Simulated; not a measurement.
**ZnCu2SnSe4 under a change: isotropic strain +1.37 %**

The parent structure is ZnCu$_{2}$SnSe$_{4}$ (space group I-4, No. 82; a = 5.658 Å, c = 11.318 Å).

Modification: an isotropic linear strain of +1.37 %, atoms relaxed at fixed cell.

Method: PBEsol (PAW, no spin-orbit coupling). k-mesh 8×8×8 (Γ-centred); smearing 0.05 eV (Fermi–Dirac).

The volume per atom goes up by 0.94 Å³ (22.65 Å³ → 23.59 Å³) and the shortest interatomic distance grows by 0.0338 Å (2.384 Å → 2.417 Å). The energy grows by 7.5 meV/atom and the pressure (mean of the normal stresses, compression positive) goes from zero to -2.4 GPa. The band gap stays zero and the valley order (the lowest conduction-band minima on the path, energy above the VBM, named in the base's zone) goes from Γ 0.02 eV; X (0, 0, 1/2) 0.13 eV; M (1/2, 1/2, 1/2) 0.83 eV to Γ 0.02 eV; X (0, 0, 1/2) 0.09 eV; M (1/2, 1/2, 1/2) 0.80 eV.

Final structure:

```xyz
8
Lattice="-2.8678 2.8678 5.7365 2.8678 -2.8678 5.7365 2.8678 2.8678 -5.7365" Properties=species:S:1:pos:R:3 pbc="T T T"
Cu     0.0000     0.0000     0.0000
Cu     0.0000     2.8678     2.8682
Zn     2.8678     0.0000     2.8682
Sn     0.0000     0.0000     5.7365
Se     1.4914     1.5500     4.2404
Se     1.3764     1.3178    -1.4960
Se     1.5500    -1.4914     7.2325
Se     1.3178     4.3593     1.4960
```

No phonon test of stability was made. All final runs are without spin polarisation. Gaps under 0.05 eV, about the width of the smearing, are given as zero. A zero or small gap of ZnCu2SnSe4 can be the functional's error rather than a property of the material.
